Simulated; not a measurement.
Start of a relaxation of (Si)1/(Ge)2 zinc blende (111) superlattice on Ge:

```
CELL_PARAMETERS angstrom
      4.07496     0.00000     0.00000
     -2.03748     3.52902     0.00000
      0.00000     0.00000     9.68771
ATOMIC_POSITIONS crystal
  Si 0.00000 0.00000 0.00000
  Si 0.00000 0.00000 0.23532
  Ge 0.33333 0.66667 0.31743
  Ge 0.33333 0.66667 0.57477
  Ge 0.66667 0.33333 0.66055
  Ge 0.66667 0.33333 0.91789
```

Method: PBE (plane waves to 420 eV, PAW). No spin–orbit coupling. Its k-point mesh 9×9×3, Fermi–Dirac width 0.01 eV.

Held fixed: cell quantities a, b, angles; free forces relaxed under 0.02 eV/Å.

### Question
What does it relax into, and how much energy is released?

### Answer
The energy falls by 0.034 eV, and the end has space group P-3m1, which the start had and the run cannot lower.

```
CELL_PARAMETERS angstrom
      4.07496     0.00000     0.00000
     -2.03748     3.52902     0.00000
      0.00000     0.00000     9.72245
ATOMIC_POSITIONS crystal
  Si 0.00000 0.00000 0.99607
  Si 0.00000 0.00000 0.23925
  Ge 0.33333 0.66667 0.31841
  Ge 0.33333 0.66667 0.57510
  Ge 0.66667 0.33333 0.66021
  Ge 0.66667 0.33333 0.91691
```
